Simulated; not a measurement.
# SiH2 on the (111) surface of silicon (2x2 Si adatom at T4; a constructed slab, bottom: 4 H on 4 bottom sites), one in a cell of 52 Å², started at the site 'over Si at depth 1.3 Å'

These are PBE (plane waves to 420 eV, PAW) values and carry that method's errors.

Slab: 40 atoms, 12.9 Å thick at the start with caps and adatoms under the adsorbate (thin: gaps and levels are the slab's own); k 3x3x1, smearing 0.01 eV, dipole-corrected; 20 atoms held, the rest relaxed; no symmetry held; no spin, no spin-orbit, no U, no dispersion correction. At the end it is bonded to 2 Si. In PBE it is, or lies within 0.03 eV of, the lowest of the starts that converged.

```yaml
energy of the end state, in which the adsorbate broke or entered a bond of the host, against SiH4(g) − H2(g): -0.65 eV
gap_of_the_slab_on_its_k_mesh: 0.55 eV
highest_filled_level_below_the_top_vacuum_level: 4.67 eV
change_of_the_step_from_the_bottom_to_the_top_vacuum_level_against_the_clean_slab: -0.25 eV
energy_released_by_relaxation: 2.43 eV
height of the binding atom over the mean of the host atoms within 0.3 Å of the top one: 0.735 Å
largest_move_of_a_host_atom: 0.78 Å
caution: the clean host was not checked against rearrangement in a larger or rattled cell
note: in the relaxation the adsorbate left its starting site by 0.6 Å
cost: around 10 core-minutes (rough)
```

A negative adsorption energy means that the adsorbate is more stable on the surface than in its reference.
